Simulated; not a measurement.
The parent structure is SnSe in the GeS type structure (space group Pnma, No. 62; a = 11.2300 Å, b = 4.1118 Å, c = 4.2359 Å).

Computed with PBEsol-D3(BJ)/PAW, spin-orbit coupling left out, earlier PAW set.

One change was made to it. Results:

```csv
quantity,base,after
band gap,0.21 eV,zero
shortest interatomic distance,273.0 pm,266.8 pm
density,6.71 g/cm³,7.66 g/cm³
```

Question: Which change produced these results?
A. pressure 1.8 GPa
B. pressure 9 GPa
C. pressure 4.2 GPa
D. pressure 60 GPa
E. pressure 30 GPa

Answer: B, pressure 9 GPa. For comparison, the shortest interatomic distance in the other runs: pressure 60 GPa gives 247.7 pm; pressure 4.2 GPa gives 269.2 pm; pressure 30 GPa gives 258.0 pm; pressure 1.8 GPa gives 271.2 pm.

A case with no gap was solved on a k-mesh chosen for an insulator, which is coarse for it. From pressure 60 GPa on, the axis ratios lie over 15 % from the base's, so the cell there is far from its starting form. Load acts through the strain it causes; cell and atoms are relaxed under it. No phonon test of stability was made. Competing high-pressure phases were not computed. All final runs are without spin polarisation. Along this pressure series the structure jumps between pressure 1.8 GPa and pressure 4.2 GPa; cells beyond that are another form of it. The D3 term's C6 switches between coordination references near this geometry, which can add small steps to energies. A zero or small gap of SnSe can be the functional's error rather than a property of the material.
